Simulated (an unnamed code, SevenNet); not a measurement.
Equilibrium volume per atom of SiO2 (C2/c, No. 15; start mp-12787) at several levels of theory

No measured value is used here.

```csv
level (code),value (Å³/atom)
SevenNet-l3i5 (SevenNet),13.85
LDA (unnamed code),12.09
PBE (unnamed code),___
PBEsol (unnamed code),13.03
PBE-D3(BJ) (unnamed code),12.59
PBE-D4 (unnamed code),12.54
r²SCAN (unnamed code),12.65
r²SCAN+rVV10 (unnamed code),___
```

Some entries are withheld; supply them.


- PBE (unnamed code), value (Å³/atom): 13.82
- r²SCAN+rVV10 (unnamed code), value (Å³/atom): 12.14

SevenNet-l3i5, LDA, PBE, PBEsol, PBE-D3(BJ), PBE-D4, r²SCAN, r²SCAN+rVV10: the relaxation could not lower the start's symmetry, so the cell can be a saddle point above a distorted one. The unnamed code's density-functional and Hartree–Fock values are scalar-relativistic unless marked +SOC, with PAW data made under PBE.

Machine-learned potentials (SevenNet-l3i5) are trained on DFT data, which may include these solids.

A start named mp-… is a Materials Project structure, which can be a computed phase never made.
